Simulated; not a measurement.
The parent structure is Al in the fcc (Cu type) structure (space group Fm-3m, No. 225; relaxed with 0.1 eV smearing).

```
CELL_PARAMETERS angstrom
      0.00000     2.02038     2.02038
      2.02038     0.00000     2.02038
      2.02038     2.02038     0.00000
ATOMIC_POSITIONS crystal
  Al 0.00000 0.00000 0.00000
```

Cartesian axes are those of the cell as printed.

Computed with Kohn–Sham DFT with the PBE functional, run with PAW and 420 eV plane waves, no spin-orbit coupling, earlier PAW set.

Base values:

- Pressure: 0.0 GPa
- Shortest interatomic distance: 5.399 bohr

Modification: a pure shear with ε_xy = ε_yx = 0.0296; the atoms relax in the strained cell.

Problem. How does this affect the pressure, energy relative to the base and shortest interatomic distance?

Solution. The pressure (mean of the normal stresses, compression positive) goes from zero to 0.3 GPa; the energy increases by 5.9 meV/atom; the shortest interatomic distance shrinks by 0.1598 bohr, from 5.399 bohr to 5.240 bohr.

Whether these cells are dynamically stable was not tested.
